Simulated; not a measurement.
**Se, response to strain**

Consider Se (space group P3_121, No. 152; a = 4.506 Å, c = 4.991 Å; made of chains).

Strains are applied to the cell and any free atomic positions relax.

Level of theory: Kohn–Sham DFT with the r2SCAN functional, run with PAW and 500 eV plane waves, no spin-orbit coupling.

Candidates:
(a) isotropic strain +4.95 %
(b) isotropic strain −0.33 %
(c) isotropic strain +2.86 %

Notes on the quantities. energy relative to the base: free energy F.

Q: Order them by energy relative to the base, highest first.

A: (a) isotropic strain +4.95 % (+33 meV/atom), (c) isotropic strain +2.86 % (+12 meV/atom), (b) isotropic strain −0.33 % (+0.2 meV/atom)

No phonon test of stability was made. No dispersion term is included, though the crystal is made of layers, chains or molecules, so its spacings can come out too wide.
